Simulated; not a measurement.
A self-consistent single point of In₃Ga (Fm-3m, 4 atoms in the cell) with the unnamed code

Computed with PBEsol, PAW files made with PBE (plane waves; the unnamed code).

Input as run:

Unnamed-code input:
```yaml
crystal:
  lattice:
    - [0.00000000, 3.66564000, 3.66564000]
    - [3.66564000, 0.00000000, 3.66564000]
    - [3.66564000, 3.66564000, 0.00000000]
  atoms:
    - { symbol: In, position: [0.25000000, 0.25000000, 0.25000000] }
    - { symbol: In, position: [0.75000000, 0.75000000, 0.75000000] }
    - { symbol: In, position: [0.50000000, 0.50000000, 0.50000000] }
    - { symbol: Ga, position: [0.00000000, 0.00000000, 0.00000000] }
basis:
  ecutwfc: 420.0
kpoints:
  mp_grid: { grid: [10, 10, 10] }
hamiltonian:
  xc: pbesol
  pseudopotentials: { paw: { folder: ./paw }, kind: paw }
scf:
  occupations: { method: gaussian, width: 0.1 }
output:
  forces: true
  eigenvalues: true
  stress: true
```

The program printed (abridged):

```
WARN dft: RAYON_NUM_THREADS=1 ignored (pool sized by the plan → 1); use --threads N
Pseudopotentials: kind: paw
Pseudopotential: In, paw, valence charge 13
Pseudopotential: Ga, paw, valence charge 13
Crystal: 4 atoms, lattice volume = 98.510 Å³
Basis set: ecut = 420 eV, 1917 PW (Γ), exchange–correlation on 72×72×72 points (8 copies of the dense FFT grid, shifted against one another)
Bands: 32, of which v1, the nominal top of the filled ones, is band 26 counted from 1 (25 counted from 0)
Symmetry: 48 space group operations
Space group: Fm-3m (ITA 225), of the structure as read, at distance tolerance 4.6e-5 Å
k-points: 47 of 1000
PAW frozen core: In, regenerated for the run's functional, and the local potential with it
PAW frozen core: Ga, regenerated for the run's functional, and the local potential with it
Initial density: superposition of atomic densities (chi_scale 0.1, normalization cell, long waves kept (reshape's long-wave potential 0.00 eV rms))
Initial wavefunctions: pseudopotential atomic-orbital guess
Eigensolver: davidson
Functional: x = pbesol(κ = 0.804, μ = 0.12345679012345678), c = pbesol(β = 0.046)
SCF iter   1: F=—  HF=-20319.563674 eV  |F-HF|=—  |Δ(HF+E_count)|=         —  Δρ=1.54e-2  dr2=3.24e-1  ethr=3.10e-3  ⟨swp⟩=6.3  Hψ=6399  notcnv=0
all-band conjugate gradients solve this SCF's bands
preconditioner: auto → Kerker (q_TF=auto, 2.453 Å⁻¹)
SCF iter   2: F=—  HF=-20319.450299 eV  |F-HF|=—  |Δ(HF+E_count)|=   1.13e-1  Δρ=9.49e-3  dr2=9.92e-2  ethr=6.23e-4  ⟨swp⟩=2.0  Hψ=3305  notcnv=0  defer=54
SCF iter   3: F=—  HF=-20319.430698 eV  |F-HF|=—  |Δ(HF+E_count)|=   1.96e-2  Δρ=3.86e-3  dr2=1.58e-2  ethr=1.91e-4  ⟨swp⟩=2.1  Hψ=2743  notcnv=0  defer=54
SCF iter   4: F=—  HF=-20319.425298 eV  |F-HF|=—  |Δ(HF+E_count)|=   5.40e-3  Δρ=1.63e-3  dr2=2.05e-3  ethr=3.03e-5  ⟨swp⟩=2.0  Hψ=2609  notcnv=0  defer=54
SCF iter   5: F=—  HF=-20319.424516 eV  |F-HF|=—  |Δ(HF+E_count)|=   7.82e-4  Δρ=3.67e-4  dr2=8.15e-5  ethr=3.95e-6  ⟨swp⟩=2.5  Hψ=2611  notcnv=0  defer=54
SCF iter   6: F=—  HF=-20319.424555 eV  |F-HF|=—  |Δ(HF+E_count)|=   3.88e-5  Δρ=5.45e-5  dr2=2.01e-6  ethr=1.57e-7  ⟨swp⟩=3.0  Hψ=2730  notcnv=0  defer=54
SCF iter   7: F=—  HF=-20319.424556 eV  |F-HF|=—  |Δ(HF+E_count)|=   1.22e-6  Δρ=1.56e-5  dr2=1.80e-7  ethr=3.86e-9  ⟨swp⟩=2.0  Hψ=2676  notcnv=0  defer=54
SCF iter   8: F=-20319.424556 eV  HF=-20319.424556 eV  |F-HF|=2.31e-9  |Δ(HF+E_count)|=   4.32e-9  Δρ=3.15e-6  dr2=6.83e-9  ethr=1.92e-10  ⟨swp⟩=8.3  Hψ=5838  notcnv=0
SCF 1 converged in 8 iterations: F = -20319.424556 eV  dr2 = 6.83e-9
SCF converged after 8 iterations
Free energy (F): -20319.424556 eV
Harris-Foulkes:  -20319.424556 eV  (|F-HF|=2.31e-9)
Internal energy: -20319.412005 eV  (E = F + TS)
E sigma→0 (E₀):  -20319.418281 eV
Entropy (-TS):   -0.012551 eV (-3.138 meV/atom)
Fermi energy:    9.835683 eV
--- Per-component energies (eV) ---
  E_band       = -114.206546
  E_kinetic    = 761.058631
  E_local      = -4368.604070  (includes V_loc(G=0)·N_el)
  E_nonlocal   = 885.824279
  E_hartree    = 2072.205582
  E_xc         = -491.166521
  E_vxc        = -328.202065  (∫ρ·V_xc dr)
  E_paw        = -14348.282138  (= ΣΔE_a)
  E_vpaw       = -1208.695537  (= ΣTr[D̂ρ^β])
  E_aug_tail   = 0.000224  (compensation charges beyond the density's cutoff)
  E_ewald      = -4832.018682
  E_core_change = 1.570690  (= ΣΔE_core)
  E_smearing   = -0.012551  (= −TS)
  E_closure    = -0.000000  (closes the sum)
  Σ components = -20319.424556   (vs F -20319.424556, Δ=0.00e0)
--- Forces (eV/Å), atoms counted from 1 ---
  atom   1  In    -0.00000000    -0.00000000     0.00000000
   [... zero for the other atoms too ...]
  max |Σ_I F_I| component: 1.04e-17 eV/Å
--- Stress (GPa, compression-positive) ---
       -1.122362       0.000000       0.000000
        0.000000      -1.122362       0.000000
       -0.000000       0.000000      -1.122362
  P = ⅓ Tr σ = -1.1224 GPa (-11.224 kbar)
  The stress holds the Pulay correction. Without it, at fixed plane waves, as pw.x and ABINIT print it: P = -1.1455 GPa
--- Band table (eV; the first three rows and the last of 47) ---
  k-point 0: bands = ["-4.9598", "-4.9598", "-4.9346", "-4.9346", "-4.9346", "-4.7008", "-4.7008", "-4.7008", "-4.6910", "-4.6910", "-4.6006", "-4.6006", "-4.6006", "-4.4098", "-4.4098", "-4.3854", "-4.3854", "-4.3307", "-4.3307", "-4.3307", [...]
  k-point 1: bands = ["-4.9548", "-4.9548", "-4.9360", "-4.9357", "-4.9357", "-4.7155", "-4.7105", "-4.7105", "-4.6901", "-4.6901", "-4.5870", "-4.5870", "-4.5694", "-4.4119", "-4.4119", "-4.3919", "-4.3919", "-4.3477", "-4.3295", "-4.3295", [...]
  k-point 2: bands = ["-4.9422", "-4.9422", "-4.9417", "-4.9386", "-4.9386", "-4.7300", "-4.7300", "-4.7212", "-4.6833", "-4.6833", "-4.5595", "-4.5595", "-4.5214", "-4.4205", "-4.4205", "-4.4066", "-4.4066", "-4.3896", "-4.3273", "-4.3273", [...]
  k-point 46: bands = ["-4.9496", "-4.9459", "-4.9406", "-4.9221", "-4.9122", "-4.7634", "-4.7496", "-4.7329", "-4.6693", "-4.5993", "-4.5611", "-4.5302", "-4.5003", "-4.4608", "-4.4567", "-4.4530", "-4.4319", "-4.3791", "-4.3318", "-4.2877", [...]
```

The run converged in 8 iterations.

The starting cell comes from a database of computed structures (which also holds hypothetical and non-ambient phases and stackings), without a prior relaxation at this level. The unnamed code's pressure includes its estimate of the finite-basis (Pulay) stress.
